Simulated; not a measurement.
Take SiC in the zinc blende structure (space group F-43m, No. 216; a = 4.380 Å) as the base. Axes: x, y, z lie along the cube axes.

All numbers come from PBE, no spin-orbit coupling.

For the base:

- Smallest direct gap = 4.53 eV

One thing is altered: uniaxial strain ε_zz = +1.00 %, all other strain components held at zero; the atoms relax in the strained cell.

### Question
What does the calculation give for the smallest direct gap after the change?

### Answer
The smallest direct gap decreases by 0.02 eV to 4.51 eV.

### Question
What happens to the stress?

### Answer
The stress (xx, yy, zz, yz, xz, xy; compression positive) is (-1.22, -1.22, -3.81, 0.00, 0.00, 0.00) GPa.

Whether these cells are dynamically stable was not tested.
